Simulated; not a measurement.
**A computed series for Mo: response to strain**

The parent structure is Mo in the bcc (W type) structure (space group Im-3m, No. 229; relaxed with 0.1 eV smearing).

```
Mo
1.0
   -1.56498     1.56498     1.56498
    1.56498    -1.56498     1.56498
    1.56498     1.56498    -1.56498
Mo
1
Direct
  0.00000   0.00000   0.00000
```

Cartesian axes are those of the cell as printed.

Strains are applied to the cell and any free atomic positions relax.

Computed with DFT with PBEsol, PAW potentials and a 420 eV plane-wave cutoff, no spin-orbit coupling.

Candidates:
(a) tensor shear ε_xy = +1.14 %
(b) tensor shear ε_xy = +0.57 %
(c) tensor shear ε_xy = +0.86 %

Notes on the quantities. energy relative to the base: free energy F.

**Question.** Order them by energy relative to the base, highest first.

**Answer.** (a) tensor shear ε_xy = +1.14 % (+2.6 meV/atom), (c) tensor shear ε_xy = +0.86 % (+1.5 meV/atom), (b) tensor shear ε_xy = +0.57 % (+0.7 meV/atom)

Whether these cells are dynamically stable was not tested. All final runs are without spin polarisation.
